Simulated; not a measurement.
## HfN: transverse stress against strain

HfN (rock salt, Fm-3m, 11.760 Å³/atom at rest, cube axes along x, y and z) under a strain ε along a cube axis (axis z), the other axes held. PBE in a plane-wave DFT program (PAW, default set), 420 eV, 22×22×22 Γ-centred mesh, Fermi-Dirac smearing 0.10 eV; ions are relaxed within the symmetry of each cell. Stress is positive for a compressed cell.

Here s stands for strain and y for stress xx.

| strain (%) | stress xx (GPa) |
|---|---|
| -1.50 | 1.68 |
| -1.00 | 1.11 |
| -0.50 | 0.55 |
| 0.00 | 0.00 |
| 0.50 | -0.54 |
| 1.00 | -1.07 |
| 1.50 | -1.59 |
| 3.00 | ? |

Q: Fit y against s with a straight line, and predict the withheld value at s = 3.00.

A: Means: s 0, y 0.020. About the means, the sum of products is -7.6300 and the sum of squares of s is 7.0000; the slope is their ratio. Least squares gives y = 0.020 - 1.0900·s. Residuals (row less fit): 0.025, 0.000, -0.015, -0.020, -0.015, 0.000, 0.025; standard error 0.020 (degrees of freedom: 5). The slope gives the elastic constant C12 = 109 ± 0.8 GPa. At the withheld row, y = 0.020 - 1.0900 × 3.0 = -3.250 GPa. The calculation gives -3.08 GPa, 0.170 GPa above the prediction (3.6 % of the range of y in the table). The row lies outside the fitted rows, so this is an extrapolation. From the scatter of the fitted rows alone, a prediction at this place has a standard error of 0.032 GPa, so the miss is 5.3 times that.

One order more, fitted to all 13 runs of the series, follows each within 0.01, so the miss is the next term of a smooth law. In a metal these values are sensitive to mesh and smearing; energies are taken to zero smearing, stresses follow the free energy. Rows are the converged runs of the series near zero and its far end; series whose fitted rows scatter by over a few per cent of the range, as at a crossing or softening among them, aren't shown in this form. Most that stay on the fit to the last digits aren't either.
